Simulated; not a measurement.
System: Ca(OH)2 (P-3m1, No. 164). Method: LDA (PAW).

Settings: plane-wave cutoff 520 eV, 12×12×8 k mesh (along the axes of the cell as run), Fermi–Dirac smearing 0.01 eV, scalar-relativistic PAW data made under PBE.

Properties against volume:

Shape and atoms are relaxed at each volume.

```csv
V (Å³/atom),P (GPa),direct gap at Γ (eV),c (Å),a (Å)
9.397,2.31,4.538,4.522,3.464
9.593,1.06,4.441,4.569,3.482
9.788,0.00,4.348,4.618,3.498
9.984,-0.92,4.259,4.670,3.513
10.180,-1.68,4.174,4.723,3.528
```

A straight line through the gaps at Γ against ln V gives a volume deformation potential dE_g(Γ)/d ln V of -4.5 eV: the gap at Γ widens under compression.

Note: the relaxation could not lower the start's symmetry, so the cell can be a saddle point above a distorted one; the volume lies 11 % below that of the published cell.

The program is a code for electronic structure.
